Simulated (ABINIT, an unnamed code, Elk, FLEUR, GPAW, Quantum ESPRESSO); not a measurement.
**One structure in several programs: LaCu2 (P6/mmm, 3 atoms in the cell)**

Self-consistent single point, at a second geometry (lattice scaled by 0.98). First geometry:

```xyz
3
Lattice="4.3003 0.0000 0.0000 -2.1501 3.7242 0.0000 0.0000 0.0000 3.8510" Properties=species:S:1:pos:R:3 pbc="T T T"
La     0.0000     0.0000     0.0000
Cu     0.0000     2.4828     1.9255
Cu     2.1501     1.2414     1.9255
```

Shared settings, as the unnamed code writes them: kpoints.mp_grid.grid = 9 9 9; scf.occupations.method = fermi_dirac; scf.occupations.width = 0.05 eV. Potentials and cutoffs stand in the table.

```tsv
code	model	ΔF from the first geometry (meV/atom)	pressure (GPa)	cutoff
unnamed code	LDA (PW92), PAW files made with PBE	-24.5	-0.94	default
Elk	LDA (PW92), all-electron FP-LAPW, Elk's shipped species files, APW+lo basis with extra local orbitals	-26.1	–	rgkmax 7.5
ABINIT	LDA (PW92), PAW (JTH v2.0 LDA PAW)	-23.2	-0.93	30 Ha
GPAW	LDA (Perdew-Wang 92), GPAW PAW datasets LDA (gpaw-data 1.0.1)	-21.2	-0.70	850 eV
FLEUR	LDA (Perdew-Zunger), all-electron FLAPW (FLEUR), scalar-relativistic valence	-24.5	–	Kmax 3.8 1/bohr
Quantum ESPRESSO	LDA (PZ), GBRV 1.5 ultrasoft (LDA) pseudopotentials	-23.1	-1.25	50 Ry
```

For Quantum ESPRESSO (by 0.5 GPa) the energy change implies a higher mean pressure, against the two pressures, than for the other programs: a sign of finite-basis (Pulay) stress.

A dash marks a value that a program does not give, or that is left out as unsure.

On the unnamed code's run: spin polarisation is off.

The spread over the programs that give each value: ΔF from the first geometry within 4.9 meV/atom; pressure within 0.55 GPa.

Elk and FLEUR treat all electrons, but the usual bases taken here (sphere radii, linearisation, local orbitals, empty states) were not tested for convergence, so the values are no reference for the others. The unnamed code's pressure is given at a fixed set of plane waves, as the other plane-wave codes print theirs; with its correction for the finite basis it is -0.90 GPa. The same LDA comes in different parametrisations, which differ slightly.

The starting cell comes from a database of computed structures (which also holds hypothetical and non-ambient phases and stackings), without a prior relaxation at this level. For this run, on top of that: lattice scaled by 0.98.

Keys are those of the unnamed code.
